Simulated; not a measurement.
**A computed series for CdSiP2: response to strain**

Consider CdSiP$_{2}$ in the chalcopyrite structure (space group I-42d, No. 122; a = 5.724 Å, c = 10.582 Å). Axes: x, y, z lie along a, b, c of the conventional cell.

Strains are applied to the cell and any free atomic positions relax; under stress the whole cell relaxes.

Computed with DFT with PBE, PAW potentials and a 420 eV plane-wave cutoff, without spin-orbit coupling.

Candidates:
(a) isotropic strain −2.31 %
(b) strain tensor (xx, yy, zz, yz, xz, xy) = (+1.30, −0.59, −0.20, −1.07, −1.01, +0.15) %
(c) tensor shear ε_xz = +2.04 %
(d) uniaxial stress, 5 GPa compression along z
(e) uniaxial strain ε_xx = −1.40 %

Notes on the quantities. energy relative to the base: free energy F.

Question: Order them by energy relative to the base, lowest first.

Answer: (e) uniaxial strain ε_xx = −1.40 % (+1.5 meV/atom), (b) strain tensor (xx, yy, zz, yz, xz, xy) = (+1.30, −0.59, −0.20, −1.07, −1.01, +0.15) % (+4.1 meV/atom), (c) tensor shear ε_xz = +2.04 % (+6.0 meV/atom), (a) isotropic strain −2.31 % (+26 meV/atom), (d) uniaxial stress, 5 GPa compression along z (+58 meV/atom)

Beyond what the load breaks, stability against distortions was not tested.
